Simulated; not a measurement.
Seebeck coefficient (μV/K, mean over directions) of p-type BN (P6_3/mmc) against carrier density, PBEsol+D3BJ, rigid bands. Computed gap 3.39 eV; densities at which minority carriers matter at this gap, or further valleys turn the trend, are left out. Conductivity mass 1.20 mₑ (harmonic mean over directions), N_v = 3.8e20 cm⁻³ at 300 K.

| hole density | 300 K | 500 K |
|---|---|---|
| 1e16 cm⁻³ | 1108 | 1155 |
| 1e17 cm⁻³ | ? | 956 |
| 1e18 cm⁻³ | 711 | 758 |
| 3e18 cm⁻³ | ? | 663 |
| 1e19 cm⁻³ | 513 | 560 |
| 3e19 cm⁻³ | 419 | 465 |
| 1e20 cm⁻³ | 315 | 361 |
| 3e20 cm⁻³ | ? | 267 |
| 1e21 cm⁻³ | 123 | 164 |

**Question.** What belongs in the gaps?

**Answer.** 
- 1e17 cm⁻³, 300 K: 910
- 3e18 cm⁻³, 300 K: 617
- 3e20 cm⁻³, 300 K: 222

Rigid bands with a gap fixed in temperature, one relaxation time for all states, no polarons or phonon drag, and whether or not such doping can be reached. Spin-orbit coupling is left out. Geometry: cell and atoms relaxed with PBEsol+D3(BJ).
